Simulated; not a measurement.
Starting structure for CO on the 1x1 (111) surface of fcc Rh, one in a 2x2 cell, started at the site 'top Rh'.

```xyz
18
Lattice="5.4164 0.0000 0.0000 -2.7082 4.6908 0.0000 0.0000 0.0000 26.0000" Properties=species:S:1:pos:R:3 pbc="T T T"
Rh     0.0000     1.5636     9.7330
Rh    -1.3541     3.9090     9.7330
Rh     2.7082     1.5636     9.7330
Rh     1.3541     3.9090     9.7330
Rh     1.3541     0.7818    11.9106
Rh     0.0000     3.1272    11.9106
Rh     4.0623     0.7818    11.9106
Rh     2.7082     3.1272    11.9106
Rh     0.0000     0.0000    14.0894
Rh    -1.3541     2.3454    14.0894
Rh     2.7082     0.0000    14.0894
Rh     1.3541     2.3454    14.0894
Rh     0.0000     1.5636    16.2670
Rh    -1.3541     3.9090    16.2670
Rh     2.7082     1.5636    16.2670
Rh     1.3541     3.9090    16.2670
C      0.0000     1.5636    18.9870
O      0.0000     1.5636    20.1370
```

Level of theory: PBE (plane waves to 420 eV, PAW).

Set-up: 18 atoms, 6.5 Å thick at the start under the adsorbate (thin: gaps and levels are the slab's own); mesh 6x6x1; 0.1 eV smearing; dipole correction on; 8 atoms held, the rest relaxed; symmetry of the start imposed; no spin, no spin-orbit, no U, no dispersion correction. Held atoms (counted from 1): 1, 2, 3, 4, 5, 6, 7, 8.

Question: Which atoms move most when this structure relaxes, how far, and what energy is gained?

Answer: the energy falls by 1.63 eV. At the end it is bonded to Rh. In PBE it is, or lies within 0.03 eV of, the lowest of the starts that converged. Moves over a fifth of the largest (Å, atoms counted from 1):

| atom | Δx | Δy | Δz |
|---|---|---|---|
| C17 | 0.00 | 0.00 | -0.69 |
| O18 | 0.00 | 0.00 | -0.68 |
| Rh13 | 0.00 | 0.00 | 0.20 |

Path of the relaxation:

```json
[
 {"step": "1", "E − E_final (eV)": "1.634", "largest force component (eV/Å)": "1.299"},
 {"step": "2", "E − E_final (eV)": "1.192", "largest force component (eV/Å)": "1.892"},
 {"step": "3", "E − E_final (eV)": "0.499", "largest force component (eV/Å)": "2.858"},
 {"step": "4", "E − E_final (eV)": "0.142", "largest force component (eV/Å)": "2.301"},
 {"step": "5", "E − E_final (eV)": "0.010", "largest force component (eV/Å)": "0.335"},
 {"step": "6", "E − E_final (eV)": "0.001", "largest force component (eV/Å)": "0.070"},
 {"step": "7", "E − E_final (eV)": "0.000", "largest force component (eV/Å)": "0.021"}
]
```
